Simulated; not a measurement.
composition SiGe, cell Si32Ge32, held well above this temperature first [in the run: it was liquid; mean temperature 1954 K (target 1880 K)]; MD at a mean temperature of 1954 K and a mean pressure of -0.3 GPa, 5.6 ps sampled (in preparation the cell's shape was held), k-points: one point, (1/4, 1/4, 1/4), no spin polarisation or spin-orbit coupling.

Prepared at the same level. The atoms began on random sites. They moved only 2.5 Å² (mean square) in the hot stage, but about 50 Å² in the sampled run, so the liquid went on mixing there. Angles count neighbours within 3.7 Å (Ge-Ge), 3.66 Å (Ge-Si) and 3.3 Å (Si-Si). On the run's last frame a denser k-mesh moved the forces by 0.078 eV/Å rms, the static pressure by 0.07 GPa and the free energy by 2 meV/atom, which is about how far such values are converged. Warnings of the run: stress scf threshold loose, symmetry auto disabled.

### Question
Estimate the first peak of g(Ge-Si); density; Si-Si-Si angle; Ge-Ge-Si angle; Ge-Si-Si angle that PBE returns for this input.

### Answer

- first peak of g(Ge-Si): 2.64 Å, height 2.0
- density: 3.66 g/cm³
- Si-Si-Si angle: mean 97°, spread 33°, most frequent near 52°
- Ge-Ge-Si angle: mean 97°, spread 34°, most frequent near 98°
- Ge-Si-Si angle: mean 98°, spread 33°, most frequent near 56°
